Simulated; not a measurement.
Input and output of a self-consistent single point for Ti₃Zn (I4mm, 4 atoms in the cell) (unnamed code).

Computed with PBEsol, default PAW files made with PBE (plane waves; the unnamed code).

The change in words: lattice scaled by 0.98; basis.ecutrho_ratio: default → 2. Reference geometry:
```
Ti3Zn
1.0
   -1.96921     1.96921     4.20397
    1.96921    -1.96921     4.20397
    1.96921     1.96921    -4.20397
Ti Zn
3 1
Cartesian
  0.00000   1.96921   2.10199
  1.96921   0.00000   2.10199
  0.00000   0.00000   4.25398
  0.00000   0.00000   0.00000
```
Moments meant for the start (each program seeds them in its own way; μB, in the order of the atoms Ti Ti Ti Zn): 1.0 1.0 1.0 0.0.

Reference input (self-consistent single point, DFT, PBEsol, plane waves, default PAW files made with PBE): basis.ecutwfc = 420 eV; kpoints.mp_grid.grid = 5 5 5; hamiltonian.xc = pbesol; hamiltonian.pseudopotentials = {kind: paw} (the program's default PAW files); magnetization.spin_polarized = true; scf.occupations.method = fermi_dirac; scf.occupations.width = 0.1 eV. This run's input differs from it in these lines:

Unnamed-code input:
```diff
@@ -2,5 +2,5 @@
   lattice:
-    - [-1.96921500, 1.96921500, 4.20397400]
-    - [1.96921500, -1.96921500, 4.20397400]
-    - [1.96921500, 1.96921500, -4.20397400]
+    - [-1.92983100, 1.92983100, 4.11989500]
+    - [1.92983100, -1.92983100, 4.11989500]
+    - [1.92983100, 1.92983100, -4.11989500]
   atoms:
@@ -12,2 +12,3 @@
   ecutwfc: 420.0
+  ecutrho_ratio: 2
 kpoints:
```

Log, with long lists cut:

```
SCF iter   1: F=—  HF=-10704.515101 eV  |F-HF|=—  |Δ(HF+E_count)|=         —  Δρ=7.36e-2 (↑7.36e-2 ↓5.20e-2)  dr2=4.84e0  dr2_m=1.03e0  M=0.500 μB ∫|m|=0.573 μB  β_m=0.30  ethr=3.10e-3  ⟨swp⟩=4.5  Hψ=3895  notcnv=0
Mixer restart at iter 1: flushing history
all-band conjugate gradients solve this SCF's bands
preconditioner: auto → Kerker (q_TF=auto, 2.619 Å⁻¹)
spin=Collinear: Kerker preconditioning applied to the charge; magnetization (m = ρ↑ − ρ↓) channel mixes plain (no charge-response kernel on spin).
   [... lines left out ...]
SCF iter  12: F=—  HF=-10703.160718 eV  |F-HF|=—  |Δ(HF+E_count)|=   1.31e-8  Δρ=2.84e-6 (↑1.30e-6 ↓2.84e-6)  dr2=1.58e-8  dr2_m=4.19e-10  M=0.000 μB ∫|m|=0.000 μB  β_m=0.96  ethr=4.74e-11  ⟨swp⟩=2.9  Hψ=1885  notcnv=0
SCF iter  13: F=-10703.160718 eV  HF=-10703.160718 eV  |F-HF|=2.33e-10  |Δ(HF+E_count)|=   2.84e-9  Δρ=4.31e-7 (↑4.31e-7 ↓2.44e-7)  dr2=1.60e-10  dr2_m=3.66e-11  M=0.000 μB ∫|m|=0.000 μB  ethr=3.29e-11  ⟨swp⟩=1.8  Hψ=2748  notcnv=0
SCF 1 converged in 13 iterations: F = -10703.160718 eV  dr2 = 1.60e-10
WARN: the starting moments were not kept: the SCF closed with an absolute magnetisation of 3.0e-5 μB, where they sum to 3 μB in size (3 sites) …
Magnetization: 0.0000 μB (24.0000 up, 24.0000 down)
   [... lines left out ...]
Absolute magnetization: 0.0000 μB (∫|ρ↑−ρ↓|, with the PAW one-centre terms)
Free energy (F): -10703.160718 eV
Fermi energy:    13.823547 eV
   [... lines left out ...]
        0.000000       0.000000       1.422837
  P = ⅓ Tr σ = 2.2360 GPa (22.360 kbar)
  The stress holds the Pulay correction, which leaves out the density cutoff's part. Without it, at fixed plane waves, as pw.x and ABINIT print it …
settings of this run that can trade accuracy for cost: basis.ecutrho_ratio < 4. Do not mix this run's numbers with those of runs without the same settings …
```

The run converged in 13 iterations. Against the reference run the free energy falls by 12.1 meV/atom, the pressure goes from -4.74 to 2.24 GPa and the largest force goes from 0.275 to 0.324 eV/Å. These differences mix the compression with the error of the lower density cutoff, which can be as large as the change in energy, so the fall in energy can't be read as the effect of compression alone. The full log also holds: “WARN basis.ecutrho_ratio = 2 (ecutrho = 840 eV) is below the records' recommended cutoff”.

The starting cell comes from a database of computed structures (which also holds hypothetical and non-ambient phases and stackings), without a prior relaxation at this level. Its lattice was rescaled by up to half a per cent. One atom was moved a little off its site on purpose. For this run, on top of that: lattice scaled by 0.98. The starting moments vanished: the run ended non-magnetic. The program warned that a starting moment was not kept. The unnamed code's pressure includes its estimate of the finite-basis (Pulay) stress. The density cutoff lies below the one recommended for these files.
